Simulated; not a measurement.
Base system: Ni in the fcc (Cu type) structure (space group Fm-3m, No. 225; ferromagnetic).

Space group Fm-3m (No. 225); a = 3.4782 Å, b = 3.4782 Å, c = 3.4782 Å, α = 90.00°, β = 90.00°, γ = 90.00°

```json
[
 {"atom": "Ni", "site": "4a", "symmetry": "m-3m", "x": "0.0000", "y": "0.0000", "z": "0.0000"}
]
```
(The calculation used a cell of 1 atom; values per cell refer to that cell.)

The other end (x = 1) is Cu in the fcc (Cu type) structure (space group Fm-3m, No. 225): 11.44 Å³/atom, gap zero.

Method: Kohn–Sham DFT with the r2SCAN functional, run with PAW and 500 eV plane waves, no spin-orbit coupling.

Base values:

| Quantity | Result |
|---|---|
| Largest site moment | 0.81 μB |

It is then changed as follows: a fraction x = 0.5 of the Ni sites is given to Cu, ordered in a cell of 4 atoms (starting symmetry C2/m) and fully relaxed.

Starting cell:

```
CELL_PARAMETERS angstrom
      0.00000    -1.76407    -1.76407
     -1.76407    -1.76407     3.52814
     -3.52814     1.76407    -1.76407
ATOMIC_POSITIONS crystal
  Cu 0.00000 0.00000 0.00000
  Ni 0.50000 0.00000 0.50000
  Ni 0.75000 0.50000 0.25000
  Cu 0.25000 0.50000 0.75000
```

Task: Predict the new mixing energy.

Result: The mixing energy amounts to +0.06 eV/atom (to 0.01 eV only: unlike meshes or grids).

Task: What does the calculation give for the largest site moment after the change?

Result: The largest site moment shrinks by 0.283 μB, from 0.81 μB to 0.52 μB.

The magnetic state is the one reached from the starting moments; the real material's order can differ, and small cells can't hold many antiferromagnetic ones. Each cell is one ordered arrangement of few atoms, which overstates ordering effects compared with a random alloy. No phonon test of stability was made. Spin-polarised in the final run: CuNi and base; the other runs are not.
